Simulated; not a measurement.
Take Ag$_{2}$O (space group Pn-3m, No. 224) as the base.

```yaml
crystal:
  lattice:
    - [4.70672, 0.00000, 0.00000]
    - [0.00000, 4.70672, 0.00000]
    - [0.00000, 0.00000, 4.70672]
  atoms:
    - { symbol: Ag, position: [0.75000, 0.25000, 0.75000] }
    - { symbol: Ag, position: [0.25000, 0.75000, 0.75000] }
    - { symbol: Ag, position: [0.75000, 0.75000, 0.25000] }
    - { symbol: Ag, position: [0.25000, 0.25000, 0.25000] }
    - { symbol: O, position: [0.00000, 0.00000, 0.00000] }
    - { symbol: O, position: [0.50000, 0.50000, 0.50000] }
```

Cartesian axes are those of the cell as printed.

Calculations: plane-wave PAW DFT at the PBEsol level (unnamed code 420 eV), no spin-orbit coupling.

Perturbation: an isotropic linear strain of +2.40 %; the atoms relax in the strained cell.

Problem. Predict the stress tensor and what it implies for the stiffness.

Solution. Stress of the strained cell less that of the base (GPa, compression positive):
```
   -5.2     0.0     0.0
    0.0    -5.2     0.0
    0.0     0.0    -5.2
```

Then B = −ΔP/(ΔV/V₀) with ΔV/V₀ = 0.0737 gives secant stiffness values (nonlinear terms included at this strain): B ≈ 70 GPa.

As a check, the harmonic strain energy −½ V₀ Δσ:ε is 20 meV/atom; the computed energy rise is 22 meV/atom.

The mesh was chosen for an insulator and is coarse for the gapless case. Whether these cells are dynamically stable was not tested. No Hubbard U is applied, and correlation can decide whether such a compound is a metal. All final runs are without spin polarisation.
